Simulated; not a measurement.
Subject: the energy of the reaction as written. Reaction: 2 cell B → cell A. The sign is products less reactants.

Cell A: a sheet of composition Cr2, 2 atoms, hexagonal cell of 2.79 Å (6.8 Å²), symmetry P-3m1, 1.4 Å thick under 15 Å of vacuum, in-plane vectors relaxed; planes from bottom to top: Cr × 2; a model cell; spin state with PBE: no moments, k-point mesh 18×18×1.
```xyz
2
Lattice="2.7935 0.0000 0.0000 -1.3967 2.4192 0.0000 0.0000 0.0000 16.8082" Properties=species:S:1:pos:R:3 pbc="T T T"
Cr     0.0000     1.6128     9.1195
Cr     1.3967     0.8064     7.6887
```

Cell B: a sheet of composition Cr, 1 atom, hexagonal cell of 2.34 Å (4.7 Å²), symmetry P6/mmm, 0.0 Å thick under 16 Å of vacuum, in-plane vectors relaxed; planes from bottom to top: Cr; a model cell; spin state with PBE: no moments, k-point mesh 30×30×1.
```xyz
1
Lattice="2.3403 0.0000 0.0000 -1.1701 2.0267 0.0000 0.0000 0.0000 16.0000" Properties=species:S:1:pos:R:3 pbc="T T T"
Cr     0.0000     0.0000     8.0000
```

Computed with an electronic-structure code (plane waves, PAW), its PAW set soft_1, cutoff 420 eV. The structures are at rest with PBE. Neutral cells; Fermi-Dirac smearing of at most 0.10 eV in the solids, energies taken to zero width. A dispersion term (D3(BJ), or D4 for r2SCAN) was computed beside these levels and is taken off wherever the name lacks it. No zero-point or thermal terms. Both cells were started ferromagnetic and lost their moments; antiferromagnetic orders, which may lie lower in chromium, weren't tried, so the value holds for the non-magnetic sheets. The cells' k-point meshes differ in density, so the last digit is unsettled. Cell A has symmetry P-3m1 and got no random move, so less symmetric positions, which may lie lower, weren't tried. Cell B has symmetry P6/mmm and got no random move, so less symmetric positions, which may lie lower, weren't tried.

### Question
What is the computed value (PBE)?

### Answer
-1.92 eV, for 2 cell B → cell A.

The program is a quantum-chemistry and plane-wave code.
